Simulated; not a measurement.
Native point defects in wurtzite AlN, N-rich limit (Δμ(Al) = -2.74 eV, Δμ(N) = 0.00 eV), Fermi level 2.00 eV above the valence-band maximum.

Calculation: PBE, PAW (plane waves to 420 eV). Set-up: 96-site cell; 2×2×2 shifted k-points; host gap 4.03 eV; charged states image-corrected; corrections pass 1 eV, so highly charged states may be off by several tenths; flagged in the runs: for some of the defects a doubtful potential alignment, a host whose relaxation on this sampling wasn't shown to rest, a strain field that reaches the edge of the cell.

```tsv
defect	charge	E_f at the VBM (eV)
Al interstitial	+3	2.91
Al interstitial	+2	5.61
Al interstitial	+1	8.12
N vacancy (broken-bond start) [the N site; a neighbour pushed 0.95 Å away from the vacancy, along c]	+2	2.33
N vacancy (broken-bond start) [the N site; a neighbour pushed 0.95 Å away from the vacancy, along c]	+1	2.48
N vacancy (broken-bond start) [the N site; a neighbour pushed 0.95 Å away from the vacancy, along c]	0	5.76
Al vacancy	0	6.35
Al vacancy	−1	7.38
Al vacancy	−2	9.05
Al vacancy	−3	11.39
N vacancy (broken-bond start) [the N site; a neighbour pushed 0.95 Å away from the vacancy]	+2	2.33
N vacancy (broken-bond start) [the N site; a neighbour pushed 0.95 Å away from the vacancy]	+1	2.48
N vacancy (broken-bond start) [the N site; a neighbour pushed 0.95 Å away from the vacancy]	0	5.76
```

Both broken-bond starts of the N vacancy relax to the same vacancy, so they count as one defect.

Question: Which of these defects is cheapest at this Fermi level, each in its lowest charge state (E_f = E_f(VBM) + q E_F)?

Answer: N vacancy (broken-bond start) [the N site; a neighbour pushed 0.95 Å away from the vacancy, along c]: q = +1, 2.48 + (+1)(2.0) = 4.48 eV; N vacancy (broken-bond start) [the N site; a neighbour pushed 0.95 Å away from the vacancy]: q = +1, 2.48 + (+1)(2.0) = 4.48 eV; Al vacancy: q = −2, 9.05 + (−2)(2.0) = 5.05 eV; Al interstitial: q = +3, 2.91 + (+3)(2.0) = 8.91 eV. Not listed: N interstitial, N interstitial started as a split pair with N, N vacancy from an undistorted start. The cheapest of those listed is the N vacancy at q = +1, which both starts reach; the Al vacancy comes next, at 5.05 eV.
